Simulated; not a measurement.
We consider CsCl-type NaF (model structure), described by PBE (plane waves, PAW).

Run with plane-wave cutoff 500 eV, 12×12×12 k mesh, gaussian smearing 0.02 eV, scalar-relativistic PAW data made under PBE.

Cell (relaxed at this level):

```cif
data_FNa
_chemical_formula_sum 'Na1 F1'
_space_group_name_H-M_alt 'Pm-3m'
_space_group_IT_number 221
_space_group_name_Hall '-P 4 2 3'
_cell_length_a 2.86535
_cell_length_b 2.86535
_cell_length_c 2.86535
_cell_angle_alpha 90.000
_cell_angle_beta 90.000
_cell_angle_gamma 90.000
loop_
_atom_site_label
_atom_site_type_symbol
_atom_site_symmetry_multiplicity
_atom_site_Wyckoff_symbol
_atom_site_fract_x
_atom_site_fract_y
_atom_site_fract_z
_atom_site_occupancy
Na1 Na 1 a 0.00000 0.00000 0.00000 1
F1 F 1 b 0.50000 0.50000 0.50000 1
```

**Question.** Estimate the band gap that the calculation returns.

**Answer.** 
* **band gap**: 5.65 eV (on the SCF k mesh)

Note: the relaxation could raise the start's symmetry but not lower it, so the cell can be a saddle point.

Computed values are for the static lattice.

Computing time: very roughly 8 core-seconds.

A model structure was made by putting elements into a prototype or built by hand; it is no filed structure, need not be a known phase, and can be a saddle point held by its symmetry.
